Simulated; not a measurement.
Amorphous Hf18O39Gd2

The cell was made by melting and quenching with the CHGNet potential and then relaxed with DFT. O atoms were pushed apart under 1.9 Å during the dynamics, to hinder bonds among them. The hot cell started wider than the set density and was brought back towards it in steps. It is the lowest in DFT energy of 3 quenches. It is a model cell: composition and starting density were chosen by hand, and all elements were melted together. No dispersion term was used.

Methods: PBE, scalar-relativistic without spin-orbit coupling; r2SCAN, scalar-relativistic without spin-orbit coupling; HSE06, scalar-relativistic without spin-orbit coupling. Geometry, pressure, stress and energy are those of the PBE run. Its sampling: a 2×2×2 Γ-centred mesh; Fermi-Dirac width 0.01 eV; collinear spin, started from moments on atoms; no Hubbard U, moments started parallel, and no other order was tried (at the end a net moment of 14.0 μB). Other functionals are single points at the zone centre (r2SCAN at 500 eV; exact exchange cut at the cell's faces), free to take moments where seeds were set. In the spin-polarised cell the level spacing at the Fermi energy can part levels of unlike spin. At PBE the levels at both edges of the gap are localised (band-tail, defect or Gd 4f states, which weren't told apart; semilocal functionals without a Hubbard U place 4f levels unreliably), and the nearest spread-out levels lie 3.9 eV apart at the zone centre.

The number of atoms in the cell is 59. The density (held, not predicted) comes out as 8.91 g/cm³ and the volume per atom is 13.11 Å^3. The pressure on a 2×2×2 Γ-centred mesh comes out as 0.85 GPa and the largest force and stress component on that mesh (the relaxation ran on the zone centre alone) is 0.11 eV/Å and 0.9 GPa. The energy relative to HfO2 (P2_1/c) + O2 gas + hcp Gd, ferromagnetic (lowest mix at this level among the phases computed, not always the ambient ones) comes out as -0.117 eV/atom, the level spacing at the Fermi energy on a 2×2×2 Γ-centred mesh (PBE) comes out as 2.84 eV and the level spacing at the Fermi energy at the zone centre (PBE) comes out as 2.84 eV. The level spacing at the Fermi energy at the zone centre (r2SCAN) comes out as 4.12 eV. The level spacing at the Fermi energy at the zone centre (HSE06) is 5.29 eV. The net moment comes out as 14.00 μB.

Cut-offs for bonds: Hf-Hf 3.34 Å, Hf-O 2.60 Å, Hf-Gd 3.83 Å, O-O 1.58 Å, O-Gd 2.88 Å, Gd-Gd 4.31 Å. Two cations that share two anions don't count as bonded, nor two that share one unless they lie closer than Hf-Hf 3.25 Å, Hf-Gd 3.72 Å, Gd-Gd 4.19 Å.

- Mean coordination of Hf by anions = 6.17 (2 with 5, 11 with 6, 5 with 7); 1 close contacts or bonds to cations besides
- Mean coordination of O = 3.21 (3 with 2, 25 with 3, 11 with 4)
- Mean coordination of Gd by anions = 7.00 (2 with 7); 1 close contacts or bonds to cations besides
- Mean Hf-O bond = 2.135 Å (spread 0.114 Å, 111 counted)
- Mean O-Gd bond = 2.395 Å (spread 0.108 Å, 14 counted)

Its density started from a set value of 8.91 g/cm³. The simulated quench (nominally 300 K/ps over its main leg) is rapid and tends to freeze in more defects than a deposited or slowly cooled glass has. Values belong to this one cell and scatter from quench to quench. The volume was held where the preparation left it and the shape relaxed, at a PBE pressure of 0.8 GPa. Stress components on the final sampling reach 0.9 GPa.
